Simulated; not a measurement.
A Nb slab with (110) faces (9 atoms a cell, 9 planes), at the in-plane lattice given

All values below come from PBE (plane waves to 420 eV, PAW).

Model: 9-atom slab, 11x12x1 mesh, Fermi-Dirac 0.1 eV, dipole correction, all atoms relaxed; held to the part of the start's symmetry that mesh and held atoms allow; no spin, no spin-orbit, no U.

End structure:

```
CELL_PARAMETERS angstrom
      3.30000     0.00000     0.00000
      1.65000     2.33345     0.00000
      0.00000     0.00000    36.00000
ATOMIC_POSITIONS crystal
  Nb 0.00000 0.00000 0.22305
  Nb 0.50000 0.00000 0.28539
  Nb 0.00000 0.00000 0.35106
  Nb 0.50000 0.00000 0.41618
  Nb 0.00000 0.00000 0.48149
  Nb 0.50000 0.00000 0.54681
  Nb 0.00000 0.00000 0.61193
  Nb 0.50000 0.00000 0.67759
  Nb 0.00000 0.00000 0.73993
```

```
Property                                                      Result
-----------------------------  -------------------------------------
work function of the top face                                4.50 eV
energy released by relaxation                               0.031 eV
cost                           about 8 core-minutes (a rough figure)
```
